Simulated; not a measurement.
# Response to strain in Li

The reference is Li in the bcc (W type) structure (space group Im-3m, No. 229; relaxed with 0.1 eV smearing).

```
Li
1.0
   -1.73814     1.73814     1.73814
    1.73814    -1.73814     1.73814
    1.73814     1.73814    -1.73814
Li
1
Cartesian
  0.00000   0.00000   0.00000
```

Cartesian axes are those of the cell as printed.

Strains are applied to the cell and any free atomic positions relax; under biaxial strain the out-of-plane vector relaxes too; under stress the whole cell relaxes.

Method: r2SCAN, PAW, 500 eV (no spin-orbit coupling), earlier PAW set.

Notes on the quantities. pressure: mean of the normal stresses, compression positive.

```csv
change,space group,shortest interatomic distance,pressure
base,Im-3m (No. 229),3.011 Å,0.0 GPa
"biaxial strain −2.19 %, plane normal [001], relaxed out of plane",I4/mmm (No. 139),3.012 Å,0.0 GPa
"biaxial strain +0.68 %, plane normal [001], relaxed out of plane",I4/mmm (No. 139),3.013 Å,0.0 GPa
"biaxial strain +0.76 %, plane normal [001], relaxed out of plane",I4/mmm (No. 139),3.013 Å,0.0 GPa
"biaxial strain −0.46 %, plane normal [111], relaxed out of plane",R-3m (No. 166),2.999 Å,0.1 GPa
isotropic strain +5.60 %,Im-3m (No. 229),3.179 Å,-1.6 GPa
uniaxial strain ε_yy = −5.68 %,I4/mmm (No. 139),2.955 Å,0.8 GPa
uniaxial strain ε_yy = −0.74 %,I4/mmm (No. 139),3.003 Å,0.1 GPa
"uniaxial stress, 3 GPa tension along z",I4/mmm (No. 139),2.909 Å,–
tensor shear ε_xz = +0.63 %,Fmmm (No. 69),2.998 Å,0.0 GPa
```

Beyond what the load breaks, stability against distortions was not tested. Under uniaxial stress, 3 GPa tension along z the cell changed shape so far that it is another structure.
